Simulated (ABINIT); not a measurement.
# A self-consistent single point of WSi2 (I4/mmm, 3 atoms in the cell) with ABINIT

Method: PBE, norm-conserving pseudopotentials (PseudoDojo nc-sr-05 PBE standard) (plane waves; ABINIT 10.0.3).

Input as run:

```
# WSi2, PseudoDojo nc-sr-05 PBE standard
pp_dirpath "./"
pseudos "Si.upf, W.upf"
acell 3*1.0 Angstrom
rprim
        -1.6001850000    1.6001850000    3.9032550000
         1.6001850000   -1.6001850000    3.9032550000
         1.6001850000    1.6001850000   -3.9032550000
natom 3
ntypat 2
znucl 14 74
typat 1 1 2
xcart
        -0.0000000000   -0.0000000000    9.8101903163
        -0.0000000000   -0.0000000000    4.9419755729
         0.0000000000    0.0000000000    0.0000000000
ecut 74 Ry
ixc 11
occopt 7
tsmear 0.1 eV
nband 16
kptopt 1
ngkpt 7 7 7
nshiftk 1
shiftk 0 0 0
nstep 100
tolvrs 1.0e-10
prtwf 0
prtden 0
enunit 1
```

Output, abridged:

```
 Symmetries : space group I4/m m m (#139); Bravais tI (body-center tetrag.)

 -outvars: echo values of preprocessed input variables --------
            acell      1.8897261329E+00  1.8897261329E+00  1.8897261329E+00 Bohr
             ecut      3.70000000E+01 Hartree
           enunit           1
              ixc          11
         kptrlatt        7    0    0      0    7    0      0    0    7
          kptrlen      4.23347598E+01
            natom           3
            nband          16
            ngfft          48      48      48
             nkpt          40
            nstep         100
             nsym          16
           ntypat           2
           occopt           7
            rprim     -1.6001850000E+00  1.6001850000E+00  3.9032550000E+00
                       1.6001850000E+00 -1.6001850000E+00  3.9032550000E+00
                       1.6001850000E+00  1.6001850000E+00 -3.9032550000E+00
          spgroup         139
           tolvrs      1.00000000E-10
           tsmear      3.67493254E-03 Hartree
            typat      1  1  2
             xred      6.6499999928E-01  6.6499999928E-01  0.0000000000E+00
                       3.3500000072E-01  3.3500000072E-01  0.0000000000E+00
                       0.0000000000E+00  0.0000000000E+00  0.0000000000E+00
            znucl       14.00000   74.00000

== DATASET  1 ==================================================================

 Exchange-correlation functional for the present dataset will be:
  GGA: Perdew-Burke-Ernzerhof functional - ixc=11
 Citation for XC functional:
  J.P.Perdew, K.Burke, M.Ernzerhof, PRL 77, 3865 (1996)

 Real(R)+Recip(G) space primitive vectors, cartesian coordinates (Bohr,Bohr^-1):
 R(1)= -3.0239114  3.0239114  7.3760830  G(1)=  0.0000000  0.1653488  0.0677867
 R(2)=  3.0239114 -3.0239114  7.3760830  G(2)=  0.1653488  0.0000000  0.0677867
 R(3)=  3.0239114  3.0239114 -7.3760830  G(3)=  0.1653488  0.1653488  0.0000000
 Unit cell volume ucvol=  2.6978880E+02 bohr^3
 Angles (23,13,12)=  1.38454230E+02  1.38454230E+02  6.02080322E+01 degrees

 getcut: wavevector=  0.0000  0.0000  0.0000  ngfft=  48  48  48
         ecut(hartree)=     37.000   => boxcut(ratio)=   2.05602

12 -101130 2 -1 1510                          pspcod,pspxc,lmax,lloc,mmax
     nproj     2     2     2     0

12 -101130 3 -1 1396                          pspcod,pspxc,lmax,lloc,mmax
     nproj     2     2     2     2

   6.68664218E+02                                ecore*ucvol(ha*bohr**3)

_setup2: Arith. and geom. avg. npw (full set) are    2899.350    2899.343

--- !BeginCycle
solver: {iscf: 7, nstep: 100, nline: 4, wfoptalg: 0, }
tolerances: {tolvrs: 1.00E-10, }
...

     iter   Etot(hartree)      deltaE(h)  residm     vres2
 ETOT  1  -84.312900587677    -8.431E+01 9.710E-02 3.110E+01
 ETOT  2  -84.347544538482    -3.464E-02 9.150E-02 5.490E+01
 ETOT  3  -84.351932885173    -4.388E-03 5.546E-03 3.080E-01
 ETOT  4  -84.351959356012    -2.647E-05 9.988E-03 4.605E-03
 ETOT  5  -84.351959800907    -4.449E-07 1.624E-03 1.820E-04
 ETOT  6  -84.351959815875    -1.497E-08 2.442E-03 1.914E-06
 ETOT  7  -84.351959816086    -2.111E-10 1.140E-03 2.329E-08
 ETOT  8  -84.351959816088    -1.791E-12 1.133E-03 1.107E-09
 ETOT  9  -84.351959816084     3.197E-12 5.998E-04 4.884E-12

 At SCF step    9       vres2   =  4.88E-12 < tolvrs=  1.00E-10 =>converged.

 Cartesian components of stress tensor (hartree/bohr^3)
  sigma(1 1)= -2.06649551E-04  sigma(3 2)=  0.00000000E+00
  sigma(2 2)= -2.06649551E-04  sigma(3 1)=  0.00000000E+00
  sigma(3 3)= -2.07177868E-04  sigma(2 1)=  0.00000000E+00

 ----iterations are completed or convergence reached----

 reduced coordinates (array xred) for    3 atoms
       0.664999999278      0.664999999278      0.000000000000
       0.335000000722      0.335000000722      0.000000000000
       0.000000000000      0.000000000000      0.000000000000
 cartesian forces (eV/Angstrom) at end:
    1      0.00000000000000    -0.00000000000000     0.12157015475719
    2     -0.00000000000000    -0.00000000000000    -0.12157015475719
    3      0.00000000000000    -0.00000000000000     0.00000000000000
 frms,max,avg= 5.7308721E-02 1.2157015E-01   0.000E+00  0.000E+00  0.000E+00 e/A
 length scales=  1.889726132886  1.889726132886  1.889726132886 bohr
              =  1.000000000000  1.000000000000  1.000000000000 angstroms
 Fermi (or HOMO) energy (eV) =  13.82202   Average Vxc (eV)= -12.63217
 Eigenvalues (   eV  ) for nkpt=  40  k points:
 kpt#   1, nband= 16, wtk=  0.00292, kpt=  0.0000  0.0000  0.0000 (reduced coord)
 -59.96375  -24.23408  -24.20017  -24.20017   -0.29947    6.93669   10.13522   10.49960
  11.01415   11.01415   14.50707   16.70670   16.78893   16.97165   16.97165   18.56459
 prteigrs : prtvol=0 or 1, do not print more k-points.

--- !EnergyTerms
comment             : Components of total free energy in Hartree
kinetic             :  2.38335963614981E+01
hartree             :  1.37149000126865E+01
xc                  : -1.98726540393425E+01
Ewald energy        : -6.28663603445554E+01
psp_core            :  2.47847287650786E+00
local_psp           : -5.52857003212835E+01
non_local_psp       :  1.36458407681348E+01
internal            : -8.43519046863540E+01
'-kT*entropy'       : -5.51297304441762E-05
total_energy        : -8.43519598160845E+01
total_energy_eV     : -2.29533355789877E+03
band_energy         : -5.30011560346670E+00
...

-Cartesian components of stress tensor (GPa)         [Pressure=  6.0850E+00 GPa]
- sigma(1 1)= -6.07983867E+00  sigma(3 2)=  0.00000000E+00
- sigma(2 2)= -6.07983867E+00  sigma(3 1)=  0.00000000E+00
- sigma(3 3)= -6.09538231E+00  sigma(2 1)=  0.00000000E+00

 Calculation completed.
```

The run converged in 9 iterations.

The starting cell has typed, rounded lattice constants, without a prior relaxation at this level. Its lattice was rescaled by up to half a per cent. Spin polarisation is off. With a pressure of about 6 GPa the cell is away from its equilibrium volume at this level.

Cost on one core of a shared machine: roughly 70 s.
